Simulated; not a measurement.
**Pressure series in ZnGeP2**

Start from ZnGeP$_{2}$ in the chalcopyrite structure (space group I-42d, No. 122).

```cif
data_Ge2P4Zn2
_chemical_formula_sum 'Zn2 Ge2 P4'
_space_group_name_H-M_alt 'P 1'
_space_group_IT_number 1
_cell_length_a 6.58666
_cell_length_b 6.58666
_cell_length_c 6.58666
_cell_angle_alpha 131.370
_cell_angle_beta 131.370
_cell_angle_gamma 71.226
loop_
_space_group_symop_operation_xyz
  'x, y, z'
loop_
_atom_site_label
_atom_site_type_symbol
_atom_site_fract_x
_atom_site_fract_y
_atom_site_fract_z
_atom_site_occupancy
Zn1 Zn 0.75000 0.25000 0.50000 1
Zn2 Zn 0.00000 0.00000 0.00000 1
Ge1 Ge 0.25000 0.75000 0.50000 1
Ge2 Ge 0.50000 0.50000 0.00000 1
P1 P 0.12667 0.12500 0.50167 1
P2 P 0.62333 0.62500 0.49833 1
P3 P 0.37500 0.87333 0.99833 1
P4 P 0.87500 0.37667 0.00167 1
```

Cell and atoms are relaxed at each pressure.

The values are results of PBEsol (PAW, no spin-orbit coupling), not measurements.

```json
[
 {"variant": "base", "band gap": "1.07 eV", "lattice parameter a": "5.424 Å", "hole mass": "0.096 mₑ along c, 0.33 mₑ across (at Γ)"},
 {"variant": "pressure −1 GPa", "band gap": "1.09 eV", "lattice parameter a": "5.446 Å", "hole mass": "0.092 mₑ along c, 0.34 mₑ across (at Γ)"},
 {"variant": "pressure 0.9 GPa", "band gap": "1.05 eV", "lattice parameter a": "5.405 Å", "hole mass": "0.10 mₑ along c, 0.33 mₑ across (at Γ)"},
 {"variant": "pressure 2.1 GPa", "band gap": "1.03 eV", "lattice parameter a": "5.381 Å", "hole mass": "0.11 mₑ along c, 0.32 mₑ across (at Γ)"},
 {"variant": "pressure 4.5 GPa", "band gap": "0.99 eV", "lattice parameter a": "5.337 Å", "hole mass": "0.11 mₑ along c, 0.31 mₑ across (at Γ)"},
 {"variant": "pressure 9 GPa", "band gap": "0.92 eV", "lattice parameter a": "5.267 Å", "hole mass": "0.13 mₑ along c, 0.29 mₑ across (at Γ)"},
 {"variant": "pressure 15 GPa", "band gap": "0.83 eV", "lattice parameter a": "5.189 Å", "hole mass": "0.14 mₑ along c, 0.27 mₑ across (at Γ)"},
 {"variant": "pressure 22.5 GPa", "band gap": "0.72 eV", "lattice parameter a": "5.109 Å", "hole mass": "0.16 mₑ along c, 0.25 mₑ across (at Γ)"},
 {"variant": "pressure 30 GPa", "band gap": "[?]", "lattice parameter a": "[?]", "hole mass": "[?]"}
]
```

Problem. What belongs in the blanks?

Solution. 
- pressure 30 GPa, band gap: 0.63 eV
- pressure 30 GPa, lattice parameter a: 5.043 Å
- pressure 30 GPa, hole mass: 0.17 mₑ along c, 0.24 mₑ across (at Γ)

Load acts through the strain it causes; cell and atoms are relaxed under it. Masses are band curvatures over ±0.01 Å⁻¹ around the edge. No phonon test of stability was made. No other phases were tried under pressure.
